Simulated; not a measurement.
# CdGa2Te4 under a change: uniaxial strain ε_xx = −3.00 %

Start from CdGa₂Te₄ (space group I-4, No. 82; a = 6.105 Å, c = 11.788 Å). Axes: x, y, z lie along a, b, c of the conventional cell.

Perturbation: uniaxial strain ε_xx = −3.00 %, all other strain components held at zero, atoms relaxed at fixed cell.

Method: DFT with PBEsol, PAW potentials and a 420 eV plane-wave cutoff, no SOC. Settings: 8×8×8 k-points, 0.05 eV Fermi–Dirac smearing.

The volume per atom falls by 0.94 Å³ to 30.44 Å³ and the space group goes from I-4 (No. 82) to C2 (No. 5). The shortest interatomic distance drops by 0.029 bohr (4.971 bohr → 4.942 bohr) and the energy grows by 4.1 meV/atom. The pressure (mean of the normal stresses, compression positive) goes from zero to 0.98 GPa and the band gap decreases by 0.20 eV, from 1.13 eV to 0.93 eV. The gap character goes from direct at Γ to indirect, Γ → Y and the smallest direct gap shrinks by 0.045 eV, from 1.13 eV to 1.08 eV. The valence-band top at Γ (three highest levels, from the VBM) becomes 0.00, -0.11, -0.37 eV (base: 0.00, 0.00, -0.24 eV) and the valley order (the lowest conduction-band minima on the path, energy above the VBM, named in the base's zone) goes from Γ 1.13 eV; M (1/2, 1/2, 1/2) 1.14 eV; X (0, 0, 1/2) 1.25 eV to M (1/2, 1/2, 1/2) 0.93 eV; X (1/2, 1/2, 0) 1.08 eV; Γ 1.08 eV; X (0, 0, 1/2) 1.09 eV. The largest internal atomic displacement amounts to 0.042 Å and the stress (xx, yy, zz, yz, xz, xy; compression positive) is (1.42, 0.64, 0.88, 0.00, 0.00, -0.01) GPa.

Cost of the whole job for the changed cell (relaxation, final SCF and bands): around 9 core-minutes (rough).

With Te present, leaving out spin-orbit coupling can change the band edges. No phonon test of stability was made. Labels are those of the standard path for the cell's own space group.
